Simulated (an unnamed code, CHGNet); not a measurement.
**Equilibrium volume per atom of TiSi (Pnma, No. 62; structure not from a measured cell) at several levels of theory**

No measured value is used here.

```json
[
 {"level (code)": "CHGNet 0.3.0 (CHGNet)", "value (Å³/atom)": "14.80"},
 {"level (code)": "LDA (unnamed code)", "value (Å³/atom)": "14.15"},
 {"level (code)": "PBE (unnamed code)", "value (Å³/atom)": "14.92"},
 {"level (code)": "PBEsol (unnamed code)", "value (Å³/atom)": "14.50"},
 {"level (code)": "PBE-D3(BJ) (unnamed code)", "value (Å³/atom)": "14.31"},
 {"level (code)": "PBE-D4 (unnamed code)", "value (Å³/atom)": "14.55"},
 {"level (code)": "r²SCAN (unnamed code)", "value (Å³/atom)": "14.74"},
 {"level (code)": "r²SCAN-D4 (unnamed code)", "value (Å³/atom)": "14.62"},
 {"level (code)": "r²SCAN+rVV10 (unnamed code)", "value (Å³/atom)": "14.66"}
]
```

CHGNet 0.3.0, LDA, PBE, PBEsol, PBE-D3(BJ), PBE-D4, r²SCAN, r²SCAN-D4, r²SCAN+rVV10: the relaxation could not lower the start's symmetry, so the cell can be a saddle point above a distorted one. The unnamed code's density-functional and Hartree–Fock values are scalar-relativistic unless marked +SOC, with PAW data made under PBE.

Machine-learned potentials (CHGNet 0.3.0) are trained on DFT data, which may include these solids.

The unnamed code is a program for electronic structure.
